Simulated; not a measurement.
Worked example: self-consistent single point of FeSi₂ (P1, 3 atoms in the cell) in the unnamed code.

Method: PBEsol, PAW files made with PBE (plane waves; the unnamed code).

```xyz
3
Lattice="2.6794 0.0000 0.0000 0.0000 2.6794 0.0000 0.0000 0.0000 5.1049" Properties=species:S:1:pos:R:3 pbc="T T T"
Fe     0.0162     0.0214     0.0772
Si     1.3851     1.4219     3.6497
Si     1.2781     1.2362     1.3780
```

Reference input (self-consistent single point, DFT, LDA (PW92), plane waves, PAW files made with PBE): kpoints.mp_grid.grid = 9 9 5; hamiltonian.xc = lda; hamiltonian.pseudopotentials = {kind: paw} (an earlier, softer set of the program's PAW files); scf.occupations.method = gaussian; scf.occupations.width = 0.1 eV. This run's input differs from it in these lines:

Unnamed-code input:
```diff
@@ -13,3 +13,3 @@
 hamiltonian:
-  xc: lda
+  xc: pbesol
   pseudopotentials: { paw: { folder: ./paw }, kind: paw }
```

The program printed (abridged):

```
SCF iter   1: F=—  HF=-5694.871122 eV  |F-HF|=—  |Δ(HF+E_count)|=         —  Δρ=1.21e-1  dr2=1.18e1  ethr=3.10e-3  ⟨swp⟩=5.2  Hψ=17594  notcnv=0
all-band conjugate gradients solve this SCF's bands
preconditioner: auto → none
SCF iter   2: F=—  HF=-5694.534645 eV  |F-HF|=—  |Δ(HF+E_count)|=   3.36e-1  Δρ=1.31e-1  dr2=1.15e1  ethr=3.10e-3  ⟨swp⟩=2.0  Hψ=5621  notcnv=0
   [... lines left out ...]
SCF iter   6: F=—  HF=-5693.176185 eV  |F-HF|=—  |Δ(HF+E_count)|=   1.78e-3  Δρ=8.27e-4  dr2=7.56e-4  ethr=2.79e-5  ⟨swp⟩=2.1  Hψ=4477  notcnv=0
SCF iter   7: F=—  HF=-5693.175977 eV  |F-HF|=—  |Δ(HF+E_count)|=   2.08e-4  Δρ=1.27e-4  dr2=7.32e-6  ethr=3.15e-6  ⟨swp⟩=2.0  Hψ=4548  notcnv=0
SCF iter   8: F=—  HF=-5693.175988 eV  |F-HF|=—  |Δ(HF+E_count)|=   1.15e-5  Δρ=2.76e-5  dr2=2.23e-7  ethr=3.05e-8  ⟨swp⟩=2.0  Hψ=5649  notcnv=0
SCF iter   9: F=-5693.175988 eV  HF=-5693.175988 eV  |F-HF|=7.64e-9  |Δ(HF+E_count)|=   1.01e-8  Δρ=7.71e-6  dr2=9.72e-9  ethr=4.17e-10  ⟨swp⟩=6.1  Hψ=15787  notcnv=0
SCF 1 converged in 9 iterations: F = -5693.175988 eV  dr2 = 9.72e-9
Free energy (F): -5693.175988 eV
Internal energy: -5693.171112 eV  (E = F + TS)
E sigma→0 (E₀):  -5693.173550 eV
Entropy (-TS):   -0.004877 eV (-1.626 meV/atom)
Fermi energy:    14.279878 eV
--- Forces (eV/Å), atoms counted from 1 ---
  atom   1  Fe    -0.43039919    -0.62846961    -1.66193194
  atom   2  Si    -0.10078133    -0.19468932     1.45492051
  atom   3  Si     0.53116860     0.82314149     0.20700711
--- Stress (GPa, compression-positive) ---
       -0.355213       1.115740       3.202911
        1.115740      -0.565480       5.142125
        3.202912       5.142129       3.219117
  P = ⅓ Tr σ = 0.7661 GPa (7.661 kbar)
  The stress holds the Pulay correction. Without it, at fixed plane waves, as pw.x and ABINIT print it: P = 0.7120 GPa
```

The run converged in 9 iterations. Against the reference run the pressure goes from -3.56 to 0.77 GPa and the largest force goes from 1.728 to 1.828 eV/Å.

The starting cell comes from a database of computed structures (which also holds hypothetical and non-ambient phases and stackings), without a prior relaxation at this level. Its atoms were displaced at random from the sites of space group no. 123. Spin polarisation is off. Forces in this geometry exceed 1 eV/Å. The unnamed code's pressure includes its estimate of the finite-basis (Pulay) stress.
